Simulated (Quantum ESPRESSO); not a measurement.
Quantum ESPRESSO run on Ba4Bi3 (I-43d, 14 atoms in the cell): self-consistent single point.

Method of the run: LDA (PW92), PseudoDojo standard norm-conserving (LDA) pseudopotentials (plane waves; Quantum ESPRESSO).

```xyz
14
Lattice="-5.3630 5.3630 5.3630 5.3630 -5.3630 5.3630 5.3630 5.3630 -5.3630" Properties=species:S:1:pos:R:3 pbc="T T T"
Ba     3.4554     3.4554     3.4554
Ba     0.7739    -0.7739     4.5891
Ba     1.9076     7.2706    -1.9076
Ba     4.5891     0.7739    -0.7739
Ba    -1.9076     1.9076     7.2706
Ba     0.7739     0.7739     0.7739
Ba     7.2706    -1.9076     1.9076
Ba    -0.7739     4.5891     0.7739
Bi     0.0000     8.0444     1.3407
Bi     0.0000     2.6815     4.0222
Bi     1.3407     0.0000     8.0444
Bi     4.0222     0.0000     2.6815
Bi     8.0444     1.3407     0.0000
Bi     2.6815     4.0222     0.0000
```

Reference input (self-consistent single point, DFT, LDA (PW92), plane waves, PseudoDojo standard norm-conserving (LDA) pseudopotentials): ecutwfc = 70 Ry; occupations = smearing; smearing = marzari-vanderbilt; degauss = 0.0099958 Ry; potentials = {Ba: Ba.upf, Bi: Bi.upf}; K_POINTS = automatic 3 3 3 0 0 0; conv_thr = 1e-11 Ry. This run's input differs from it in these lines:

```diff
@@ -16,3 +16,3 @@
    smearing = 'marzari-vanderbilt'
-   degauss = 0.0099958
+   degauss = 0.0018375
 /
```

The program printed (abridged):

```
     Self-consistent Calculation

     iteration #  1     ecut=    70.00 Ry     beta= 0.70

     Threshold (ethr) on eigenvalues was too large:
     Diagonalizing with lowered threshold

     total energy              =   -1430.27154458 Ry
     estimated scf accuracy    <       0.21311696 Ry

     iteration #  2     ecut=    70.00 Ry     beta= 0.70

     total energy              =   -1430.30661122 Ry
     estimated scf accuracy    <       0.03598889 Ry

     iteration #  3     ecut=    70.00 Ry     beta= 0.70

     total energy              =   -1430.31803979 Ry
     estimated scf accuracy    <       0.00382638 Ry

   [... 5 blocks of this kind left out ...]

     iteration #  9     ecut=    70.00 Ry     beta= 0.70

     total energy              =   -1430.31948063 Ry
     estimated scf accuracy    <          4.3E-11 Ry

     iteration # 10     ecut=    70.00 Ry     beta= 0.70
     End of self-consistent calculation

     the Fermi energy is     7.2411 ev

!    total energy              =   -1430.31948063 Ry
     estimated scf accuracy    <          1.8E-12 Ry
     smearing contrib. (-TS)   =      -0.00054252 Ry
     internal energy E=F+TS    =   -1430.31893810 Ry

     convergence has been achieved in  10 iterations

     Forces acting on atoms (cartesian axes, Ry/au):

     atom    1 type  1   force =    -0.00138458   -0.00138458   -0.00138458
     atom    2 type  1   force =    -0.00138458    0.00138458    0.00138458
     atom    3 type  1   force =     0.00138458    0.00138458   -0.00138458
     atom    4 type  1   force =     0.00138458   -0.00138458    0.00138458
     atom    5 type  1   force =    -0.00138458    0.00138458    0.00138458
   [... lines left out ...]

     Total force =     0.006783     Total SCF correction =     0.000000

          total   stress  (Ry/bohr**3)                   (kbar)     P=      -26.12
  -0.00017759   0.00000000   0.00000000          -26.12        0.00        0.00
   0.00000000  -0.00017759  -0.00000000            0.00      -26.12       -0.00
   0.00000000   0.00000000  -0.00017759            0.00        0.00      -26.12

   JOB DONE.
```

The run converged in 10 iterations. Against the reference run the free energy rises by 1.0 meV/atom, the pressure moves little (-2.63 to -2.61 GPa) and the largest force goes from 0.053 to 0.062 eV/Å. Both runs use the same 3×3×3 k-mesh, which is coarse for a metal at so narrow a smearing, so these shifts hold for this mesh only and may change on a denser one.

The starting cell comes from a database of computed structures (which also holds hypothetical and non-ambient phases and stackings), without a prior relaxation at this level.

Cost on one core of a shared machine: roughly 10 min.
